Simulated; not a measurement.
Consider PbTe in the rock salt structure (space group Fm-3m, No. 225; a = 6.570 Å). Axes: x, y, z lie along the cube axes.

Calculations: PBE (plane waves to 420 eV, PAW, no SOC).

Before the change:

The band gap is 0.83 eV, the smallest direct gap comes out as 0.83 eV and the pressure comes out as -0.1 kbar.

Perturbation: biaxial strain +4.36 %, plane normal [110], relaxed out of plane (Cartesian); in-plane vectors clamped, the third vector and the atoms free.

Question: Estimate the effect on the band gap.

Answer: The band gap shrinks by 0.27 eV, from 0.83 eV to 0.56 eV.

Question: What does the calculation give for the smallest direct gap after the change?

Answer: The smallest direct gap decreases by 0.08 eV, from 0.83 eV to 0.75 eV.

Question: What happens to the pressure?

Answer: The pressure (mean of the normal stresses, compression positive) decreases by 18.4 kbar, from -0.1 kbar to -18.5 kbar.

Question: How does this affect the energy relative to the base?

Answer: The energy goes up by 29 meV/atom.

A biaxial case was relaxed in a doubled cell and then solved in the primitive one. Spin-orbit coupling, missing from the scalar runs, can matter with Pb and Te. No phonon test of stability was made.

The program is a quantum-chemistry and plane-wave code.
